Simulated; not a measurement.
The reference is MgTe in the zinc blende structure (space group F-43m, No. 216).

```
MgTe
1.0
    0.00000     3.25469     3.25469
    3.25469     0.00000     3.25469
    3.25469     3.25469     0.00000
Mg Te
1 1
Direct
  0.00000   0.00000   0.00000
  0.25000   0.25000   0.25000
```

Cartesian axes are those of the cell as printed.

All numbers come from PBE (PAW; 420 eV plane waves; no spin-orbit coupling).

Strains are applied to the cell and any free atomic positions relax; under biaxial strain the out-of-plane vector relaxes too.

One change was made to it. Results:

```json
[
 {"quantity": "energy relative to the base (free energy F)", "base": "0 meV/atom", "after": "+5.7 meV/atom"},
 {"quantity": "valence-band top at Γ (three highest levels, from the VBM)", "base": "0.00, 0.00, 0.00 eV", "after": "0.00, -0.19, -0.19 eV"}
]
```

### Question
What was done to the base?
A) biaxial strain −1.25 %, plane normal [111], relaxed out of plane
B) biaxial strain −0.42 %, plane normal [111], relaxed out of plane
C) biaxial strain +0.83 %, plane normal [111], relaxed out of plane
D) biaxial strain −0.83 %, plane normal [111], relaxed out of plane
E) biaxial strain +2.08 %, plane normal [111], relaxed out of plane

### Answer
E, biaxial strain +2.08 %, plane normal [111], relaxed out of plane. For comparison, the energy relative to the base in the other runs: biaxial strain −0.42 %, plane normal [111], relaxed out of plane gives +0.2 meV/atom; biaxial strain −1.25 %, plane normal [111], relaxed out of plane gives +2.1 meV/atom; biaxial strain −0.83 %, plane normal [111], relaxed out of plane gives +0.9 meV/atom; biaxial strain +0.83 %, plane normal [111], relaxed out of plane gives +0.9 meV/atom.

With Te present, leaving out spin-orbit coupling can change the band edges. The levels and masses belong to the bands next to the band gap. No phonon test of stability was made.
